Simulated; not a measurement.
The work function (top / bottom face where they differ) in a series of structures.

Cell A: a slab of Al (fcc, Fm-3m) cut along (111), 3 atoms, hexagonal cell of 2.86 Å (7.1 Å²), symmetry P-3m1 within 0.02 Å, 4.7 Å thick under 16 Å of vacuum, in-plane vectors held at the crystal's; planes from bottom to top: Al × 3; all atoms within 0.5 Å of the crystal's sites, in a cell too small to show a reconstruction; spin state with PBE: run without spin, k-point mesh 18×18×1.
```
CELL_PARAMETERS angstrom
      2.85711     0.00000     0.00000
      1.42856     2.47433     0.00000
      0.00000     0.00000    20.66565
ATOMIC_POSITIONS crystal
  Al 0.33333 0.33333 0.38712
  Al 0.66667 0.66667 0.50000
  Al 0.00000 0.00000 0.61288
```

Cell B: a slab of Al (fcc, Fm-3m) cut along (111), 4 atoms, hexagonal cell of 2.86 Å (7.1 Å²), symmetry P-3m1 within 0.02 Å, 7.0 Å thick under 16 Å of vacuum, in-plane vectors held at the crystal's; planes from bottom to top: Al × 4; all atoms within 0.5 Å of the crystal's sites, in a cell too small to show a reconstruction; spin state with PBE: run without spin, k-point mesh 18×18×1.
```yaml
crystal:
  lattice:
    - [2.85711, 0.00000, 0.00000]
    - [1.42856, 2.47433, 0.00000]
    - [0.00000, 0.00000, 22.99847]
  atoms:
    - { symbol: Al, position: [0.00000, 0.00000, 0.34782] }
    - { symbol: Al, position: [0.33333, 0.33333, 0.44992] }
    - { symbol: Al, position: [0.66667, 0.66667, 0.55008] }
    - { symbol: Al, position: [0.00000, 0.00000, 0.65218] }
```

Cell C: a slab of Al (fcc, Fm-3m) cut along (111), 5 atoms, hexagonal cell of 2.86 Å (7.1 Å²), symmetry P-3m1 within 0.02 Å, 9.4 Å thick under 16 Å of vacuum, in-plane vectors held at the crystal's; planes from bottom to top: Al × 5; all atoms within 0.5 Å of the crystal's sites, in a cell too small to show a reconstruction; spin state with PBE: run without spin, k-point mesh 18×18×1.
```yaml
crystal:
  lattice:
    - [2.85711, 0.00000, 0.00000]
    - [1.42856, 2.47433, 0.00000]
    - [0.00000, 0.00000, 25.33129]
  atoms:
    - { symbol: Al, position: [0.66667, 0.66667, 0.31430] }
    - { symbol: Al, position: [0.00000, 0.00000, 0.40780] }
    - { symbol: Al, position: [0.33333, 0.33333, 0.50000] }
    - { symbol: Al, position: [0.66667, 0.66667, 0.59220] }
    - { symbol: Al, position: [0.00000, 0.00000, 0.68570] }
```

Cell D: a slab of Al (fcc, Fm-3m) cut along (111), 6 atoms, hexagonal cell of 2.86 Å (7.1 Å²), symmetry P-3m1 within 0.02 Å, 11.7 Å thick under 16 Å of vacuum, in-plane vectors held at the crystal's; planes from bottom to top: Al × 6; all atoms within 0.5 Å of the crystal's sites, in a cell too small to show a reconstruction; spin state with PBE: run without spin, k-point mesh 18×18×1.
```xyz
6
Lattice="2.8571 0.0000 0.0000 1.4286 2.4743 0.0000 0.0000 0.0000 27.6641" Properties=species:S:1:pos:R:3 pbc="T T T"
Al     1.4286     0.8248     7.9812
Al     2.8571     1.6496    10.3361
Al     0.0000     0.0000    12.6618
Al     1.4286     0.8248    15.0023
Al     2.8571     1.6496    17.3280
Al     0.0000     0.0000    19.6829
```

Cell E: a slab of Al (fcc, Fm-3m) cut along (111), 7 atoms, hexagonal cell of 2.86 Å (7.1 Å²), symmetry P-3m1 within 0.02 Å, 14.0 Å thick under 16 Å of vacuum, in-plane vectors held at the crystal's; planes from bottom to top: Al × 7; all atoms within 0.5 Å of the crystal's sites, in a cell too small to show a reconstruction; spin state with PBE: run without spin, k-point mesh 18×18×1.
```
Al
1.0
    2.85711     0.00000     0.00000
    1.42856     2.47433     0.00000
    0.00000     0.00000    29.99694
Al
7
Direct
  0.00000   0.00000   0.26664
  0.33333   0.33333   0.34499
  0.66667   0.66667   0.42212
  0.00000   0.00000   0.50000
  0.33333   0.33333   0.57788
  0.66667   0.66667   0.65501
  0.00000   0.00000   0.73336
```

Cell F: a slab of Al (fcc, Fm-3m) cut along (111), 8 atoms, hexagonal cell of 2.86 Å (7.1 Å²), symmetry P-3m1 within 0.02 Å, 16.4 Å thick under 16 Å of vacuum, in-plane vectors held at the crystal's; planes from bottom to top: Al × 8; all atoms within 0.5 Å of the crystal's sites, in a cell too small to show a reconstruction; spin state with PBE: run without spin, k-point mesh 18×18×1.
```yaml
crystal:
  lattice:
    - [2.85711, 0.00000, 0.00000]
    - [1.42856, 2.47433, 0.00000]
    - [0.00000, 0.00000, 32.32976]
  atoms:
    - { symbol: Al, position: [0.66667, 0.66667, 0.24657] }
    - { symbol: Al, position: [0.00000, 0.00000, 0.31957] }
    - { symbol: Al, position: [0.33333, 0.33333, 0.39155] }
    - { symbol: Al, position: [0.66667, 0.66667, 0.46384] }
    - { symbol: Al, position: [0.00000, 0.00000, 0.53616] }
    - { symbol: Al, position: [0.33333, 0.33333, 0.60845] }
    - { symbol: Al, position: [0.66667, 0.66667, 0.68043] }
    - { symbol: Al, position: [0.00000, 0.00000, 0.75343] }
```

Cell G: a slab of Al (fcc, Fm-3m) cut along (111), 9 atoms, hexagonal cell of 2.86 Å (7.1 Å²), symmetry P-3m1 within 0.02 Å, 18.7 Å thick under 16 Å of vacuum, in-plane vectors held at the crystal's; planes from bottom to top: Al × 9; all atoms within 0.5 Å of the crystal's sites, in a cell too small to show a reconstruction; spin state with PBE: run without spin, k-point mesh 18×18×1.
```yaml
crystal:
  lattice:
    - [2.85711, 0.00000, 0.00000]
    - [1.42856, 2.47433, 0.00000]
    - [0.00000, 0.00000, 34.66258]
  atoms:
    - { symbol: Al, position: [0.33333, 0.33333, 0.23049] }
    - { symbol: Al, position: [0.66667, 0.66667, 0.29843] }
    - { symbol: Al, position: [0.00000, 0.00000, 0.36541] }
    - { symbol: Al, position: [0.33333, 0.33333, 0.43279] }
    - { symbol: Al, position: [0.66667, 0.66667, 0.50000] }
    - { symbol: Al, position: [0.00000, 0.00000, 0.56721] }
    - { symbol: Al, position: [0.33333, 0.33333, 0.63459] }
    - { symbol: Al, position: [0.66667, 0.66667, 0.70157] }
    - { symbol: Al, position: [0.00000, 0.00000, 0.76951] }
```

Cell H: a slab of Al (fcc, Fm-3m) cut along (111), 10 atoms, hexagonal cell of 2.86 Å (7.1 Å²), symmetry P-3m1 within 0.02 Å, 21.0 Å thick under 16 Å of vacuum, in-plane vectors held at the crystal's; planes from bottom to top: Al × 10; all atoms within 0.5 Å of the crystal's sites, in a cell too small to show a reconstruction; spin state with PBE: run without spin, k-point mesh 18×18×1.
```xyz
10
Lattice="2.8571 0.0000 0.0000 1.4286 2.4743 0.0000 0.0000 0.0000 36.9954" Properties=species:S:1:pos:R:3 pbc="T T T"
Al     0.0000     0.0000     8.0083
Al     1.4286     0.8248    10.3616
Al     2.8571     1.6496    12.6784
Al     0.0000     0.0000    15.0111
Al     1.4286     0.8248    17.3390
Al     2.8571     1.6496    19.6564
Al     0.0000     0.0000    21.9843
Al     1.4286     0.8248    24.3170
Al     2.8571     1.6496    26.6338
Al     0.0000     0.0000    28.9871
```

Computed with an electronic-structure code (plane waves, PAW), its PAW set soft_1, cutoff 420 eV. The structures are at rest with PBE, within the held lattices. Neutral cells; Fermi-Dirac smearing of at most 0.10 eV in the solids, energies taken to zero width. No structure search was made; lower ones may exist. No correction for cell size. A dispersion term ran beside these levels; it doesn't touch the electrons. Vacuum level less Fermi level; the slabs are metallic.

Q: Predict the work function (top / bottom face where they differ) (eV) of each cell with PBE.

A: 
| cell | PBE |
|---|---|
| A | 3.86 |
| B | 4.04 |
| C | 4.10 |
| D | 4.04 |
| E | 4.04 |
| F | 4.08 |
| G | 4.06 |
| H | 4.03 |

With PBE the top face's value is lowest for A and highest for C.

The program is a first-principles code.
